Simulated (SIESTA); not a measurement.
Short convergence ladders for Ag (Fm-3m, 1 atom in the cell)

```xyz
1
Lattice="0.0000 2.0552 2.0552 2.0552 0.0000 2.0552 2.0552 2.0552 0.0000" Properties=species:S:1:pos:R:3 pbc="T T T"
Ag     0.0000     0.0000     0.0000
```

Base method: GGA PBE, numerical atomic orbitals TZP, PseudoDojo PBE standard norm-conserving potentials (rewritten from UPF to PSML) (SIESTA).

Base settings: XC.functional = GGA; XC.authors = PBE; potentials = PseudoDojo PBE standard; PAO.BasisSize = TZP; PAO.EnergyShift = 0.01 Ry; MeshCutoff = 350 Ry; kgrid.MonkhorstPack = 5 5 5; OccupationFunction = FD; ElectronicTemperature = 1160.45 K; MaxSCFIterations = 150.

**The setting MeshCutoff**

The second cell is the first with its lattice scaled by 0.98.

The k-point mesh and the basis stay at the base's, so the ladder's end is converged at best in this setting alone.

Only quantities that move along the ladder and can be compared are tabulated.

| MeshCutoff | free energy less the last step's (meV/atom) | energy of the compressed cell less the first (meV/atom) | pressure (GPa) |
|---|---|---|---|
| 158 Ry (159 Ry used) | -57.57 | 31.95 | 0.92 |
| 245 Ry (283 Ry used) | -8.35 | 24.98 | 0.40 |
| 298 Ry (442 Ry used) | -2.26 | 24.46 | 0.32 |
| 525 Ry (636 Ry used) | -0.40 | 24.27 | 0.12 |
| 700 Ry (785 Ry used) | 0.00 | 24.34 | 0.25 |

Coarsest MeshCutoff that holds the free energy within 5 meV/atom of the last step, with all finer ones: 298 Ry (442 Ry used); the step before is off by 8.4 meV/atom.

Coarsest MeshCutoff that holds the pressure within 0.5 GPa of the last step, with all finer ones: 245 Ry (283 Ry used); the step before is off by 0.67 GPa.

Coarsest MeshCutoff that holds the energy of the compressed cell less the first within 1 meV/atom of the last step, with all finer ones: 245 Ry (283 Ry used); the step before is off by 7.6 meV/atom.

The energy difference between the two cells stays within 1 meV/atom of the last step's from 245 Ry on, the total only from 525 Ry on: much of the error is common to both cells and cancels.

**The setting basis size**

Level: DFT, GGA PBE, numerical atomic orbitals TZDP, PseudoDojo PBE standard norm-conserving potentials (rewritten from UPF to PSML).

Moved along: PAO.BasisSize.

The second cell is the first with its lattice scaled by 0.98.

The mesh stays at the base's, so the ladder's end is converged at best in this setting alone.

The sets are ordered by size and need not be nested.

Only quantities that move along the ladder and can be compared are tabulated.

| basis (functions) | energy of the compressed cell less the first (meV/atom) | pressure (GPa) |
|---|---|---|
| SZ (10) | 70.54 | 7.31 |
| SZP (13) | -9.46 | -4.78 |
| DZ (16) | -30.28 | -7.07 |
| DZP (19) | 24.23 | 0.94 |
| TZP (25) | 24.46 | 0.32 |
| TZDP (28) | 22.90 | -0.11 |

Coarsest basis (functions) that holds the energy of the compressed cell less the first within 2 meV/atom: not settled: the last two steps still differ by 1.6 meV/atom, over half the tolerance, so the ladder does not show it.

Coarsest basis (functions) that holds the pressure within 0.5 GPa: not settled: the last two steps still differ by 0.43 GPa, over half the tolerance, so the ladder does not show it.

On the base run: the starting cell has typed, rounded lattice constants, without a prior relaxation at this level. Its lattice was rescaled by up to half a per cent. Values carry the incompleteness of an atom-centred basis. Without a gap this mesh is coarse (it stands for a supercell whose shortest vector is 15 Å).
